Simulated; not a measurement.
**Step by step: formation energy of LiAg (CsCl type, Pm-3m) from the elements**

Subject: the formation energy of LiAg (CsCl type, Pm-3m) from the elements. Reaction: Ag (fcc) + Li (bcc) → LiAg (CsCl type). Negative: the products are lower in energy. The value is per atom of the solid.

LiAg (CsCl type, Pm-3m), 2 atoms in the cell; this is a cell whose start was taken from, or built on, an entry of a structure database, and that this text hasn't matched to a measured one. Conventional cell: a = b = c = 3.1787 Å, α = β = γ = 90.00°.

The program with PAW potentials; structures come from PBE relaxations, nuclei static, no net charge. The program runs with its default PAW set. Other levels take these structures. The lattices are those relaxed with PBE, so at other levels the solids can be strained, which adds to the spread. A dispersion term (D3(BJ), or D4 for r2SCAN) was computed beside these levels and is taken off wherever the name lacks it.

Total energies of the cells in eV, at zero smearing width. They compare only within one column; the weights balance every element.

```csv
cell,atoms,weight,PBE,RPBE
LiAg (CsCl type),2,+1,-7795.69061,-7804.41577
Ag (fcc),1,−1,-7590.55433,-7598.53381
Li (bcc),1,−1,-204.68678,-205.43851
```

PBE: (-7795.69061) − (-7590.55433) − (-204.68678) = -0.449 eV; dividing by 2 atoms gives -0.22 eV/atom.

RPBE: (-7804.41577) − (-7598.53381) − (-205.43851) = -0.443 eV; dividing by 2 atoms gives -0.22 eV/atom.

What follows from the PBE value: A formula unit of LiAg has 2 atoms, so it forms with -0.2247 × 2 = -0.449 eV, or -43.3 kJ/mol at 96.485 kJ/mol per eV.
